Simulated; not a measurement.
Start of a relaxation of AlSb/MgTe (001) superlattice on AlSb, mixed-anion interfaces in a 2x1 pattern (MgTe held in this type, which need not be the stable form):

```
CELL_PARAMETERS angstrom
      8.80709     0.00000     0.00000
      0.00000     4.40354     0.00000
      0.00000     0.00000    38.74493
ATOMIC_POSITIONS crystal
  Te 0.25000 0.00000 0.00000
  Sb 0.75000 0.00000 0.00000
  Al 0.25000 0.50000 0.04013
  Al 0.75000 0.50000 0.04013
  Sb 0.00000 0.50000 0.08027
  Sb 0.50000 0.50000 0.08027
  Al 0.00000 0.00000 0.12040
  Al 0.50000 0.00000 0.12040
  Sb 0.25000 0.00000 0.16053
  Sb 0.75000 0.00000 0.16053
  Al 0.25000 0.50000 0.20067
  Al 0.75000 0.50000 0.20067
  Sb 0.00000 0.50000 0.24080
  Sb 0.50000 0.50000 0.24080
  Al 0.00000 0.00000 0.28093
  Al 0.50000 0.00000 0.28093
  Sb 0.25000 0.00000 0.32107
  Sb 0.75000 0.00000 0.32107
  Al 0.25000 0.50000 0.36120
  Al 0.75000 0.50000 0.36120
  Sb 0.00000 0.50000 0.40133
  Sb 0.50000 0.50000 0.40133
  Al 0.00000 0.00000 0.44147
  Al 0.50000 0.00000 0.44147
  Te 0.25000 0.00000 0.48160
  Sb 0.75000 0.00000 0.48160
  Mg 0.25000 0.50000 0.52480
  Mg 0.75000 0.50000 0.52480
  Te 0.00000 0.50000 0.56800
  Te 0.50000 0.50000 0.56800
  Mg 0.00000 0.00000 0.61120
  Mg 0.50000 0.00000 0.61120
  Te 0.25000 0.00000 0.65440
  Te 0.75000 0.00000 0.65440
  Mg 0.25000 0.50000 0.69760
  Mg 0.75000 0.50000 0.69760
  Te 0.00000 0.50000 0.74080
  Te 0.50000 0.50000 0.74080
  Mg 0.00000 0.00000 0.78400
  Mg 0.50000 0.00000 0.78400
  Te 0.25000 0.00000 0.82720
  Te 0.75000 0.00000 0.82720
  Mg 0.25000 0.50000 0.87040
  Mg 0.75000 0.50000 0.87040
  Te 0.00000 0.50000 0.91360
  Te 0.50000 0.50000 0.91360
  Mg 0.00000 0.00000 0.95680
  Mg 0.50000 0.00000 0.95680
```

Level of theory: PBE (plane waves to 420 eV, PAW). Spin–orbit coupling is left out. Its k-point mesh 3×6×1, Fermi–Dirac width 0.01 eV.

Held fixed: cell quantities a, b, angles; free forces relaxed under 0.025 eV/Å.

Question: What does it relax into, and how much energy is released?

Answer: The energy falls by 0.302 eV, and the end has space group Pmm2, which the start had and the run cannot lower.

```
CELL_PARAMETERS angstrom
      8.80709     0.00000     0.00000
      0.00000     4.40354     0.00000
      0.00000     0.00000    39.27018
ATOMIC_POSITIONS crystal
  Te 0.25000 0.00000 0.00384
  Sb 0.75000 0.00000 0.00335
  Al 0.25000 0.50000 0.04539
  Al 0.75000 0.50000 0.04082
  Sb 0.99564 0.50000 0.08253
  Sb 0.50436 0.50000 0.08253
  Al 0.00212 0.00000 0.12211
  Al 0.49788 0.00000 0.12211
  Sb 0.25000 0.00000 0.16218
  Sb 0.75000 0.00000 0.16123
  Al 0.25000 0.50000 0.20168
  Al 0.75000 0.50000 0.20087
  Sb 0.99878 0.50000 0.24084
  Sb 0.50122 0.50000 0.24084
  Al 0.99871 0.00000 0.28042
  Al 0.50129 0.00000 0.28042
  Sb 0.25000 0.00000 0.31950
  Sb 0.75000 0.00000 0.32045
  Al 0.25000 0.50000 0.35895
  Al 0.75000 0.50000 0.36018
  Sb 0.00283 0.50000 0.39916
  Sb 0.49717 0.50000 0.39916
  Al 0.98778 0.00000 0.43856
  Al 0.51222 0.00000 0.43856
  Te 0.25000 0.00000 0.47700
  Sb 0.75000 0.00000 0.47967
  Mg 0.25000 0.50000 0.52302
  Mg 0.75000 0.50000 0.52197
  Te 0.00091 0.50000 0.56617
  Te 0.49909 0.50000 0.56617
  Mg 0.00213 0.00000 0.60986
  Mg 0.49787 0.00000 0.60986
  Te 0.25000 0.00000 0.65399
  Te 0.75000 0.00000 0.65297
  Mg 0.25000 0.50000 0.69755
  Mg 0.75000 0.50000 0.69669
  Te 0.99859 0.50000 0.74073
  Te 0.50141 0.50000 0.74073
  Mg 0.99822 0.00000 0.78437
  Mg 0.50178 0.00000 0.78437
  Te 0.25000 0.00000 0.82734
  Te 0.75000 0.00000 0.82862
  Mg 0.25000 0.50000 0.87082
  Mg 0.75000 0.50000 0.87241
  Te 0.00382 0.50000 0.91528
  Te 0.49618 0.50000 0.91528
  Mg 0.99175 0.00000 0.95894
  Mg 0.50825 0.00000 0.95894
```
